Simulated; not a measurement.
The complex O vacancy + N on the O site + N on the O site in metastable polar orthorhombic HfO2 (the O(1) site; O(1) 2.73 Å away; O(1) 2.73 Å away) and its isolated parts, with the Fermi level 2.20 eV above the valence-band maximum, each in its stable bound charge state.

Calculation: PBE, PAW (plane waves to 420 eV). Details: 96-site cell; 2×2×2 shifted k-points; host gap 4.36 eV; charged states image-corrected; no spin–orbit coupling; finite-size errors of tenths of an eV; flagged in the runs: for some of the defects a doubtful potential alignment, a host whose relaxation on this sampling wasn't shown to rest.

| defect | charge | E_f, elements as references (eV) |
|---|---|---|
| O vacancy (broken-bond start) [the O(1) site; a neighbour pushed 0.95 Å away from the vacancy] | +2 | 5.08 |
| N on the O site [the O(2) site] | −1 | 3.81 |
| N on the O site [the O(2) site] | −1 | 3.81 |

### Question
Is the complex bound, by how much, and in which charge state?

### Answer
The complex has charge 0 and E_f = 12.35 eV: 5.08 + 3.81 + 3.81 − (12.35) = 0.35 eV, nominally bound. This is no larger than the finite-size errors of tenths of an eV, so the runs don't settle whether the complex holds together.
